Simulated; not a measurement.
This is layered hexagonal BN (P6_3/mmc) in a rectangular cell, stacked with boron above boron and nitrogen above the ring centres of the next layer. The stacking came from relaxing a generated cell, not from experiment.

```yaml
crystal:
  lattice:
    - [2.50565, 0.00000, 0.00000]
    - [0.00000, 4.33991, 0.00000]
    - [0.00000, 0.00000, 6.65881]
  atoms:
    - { symbol: B, position: [0.75000, 0.75002, 0.25000] }
    - { symbol: B, position: [0.25000, 0.25002, 0.25000] }
    - { symbol: B, position: [0.25000, 0.24998, 0.75000] }
    - { symbol: B, position: [0.75000, 0.74998, 0.75000] }
    - { symbol: N, position: [0.75000, 0.41665, 0.75000] }
    - { symbol: N, position: [0.25000, 0.91665, 0.75000] }
    - { symbol: N, position: [0.25000, 0.58335, 0.25000] }
    - { symbol: N, position: [0.75000, 0.08335, 0.25000] }
```

The cell was relaxed by PBE-D3(BJ); by r2SCAN it stands under a pressure of -1.3 GPa.

Transport runs along the normal of the first two printed cell vectors, so across the BN layers, along the hexagonal c axis.

No gap correction and no spin-orbit coupling; mid-gap is the computed energy nearest the middle.

### Question
Estimate the band gap and the smallest decay constant κ at mid-gap that the program with r2SCAN returns for this system.

### Answer
Gap 4.20 eV on a 12×8×6 mesh; κ = 0.422 1/Å, at the zone centre.
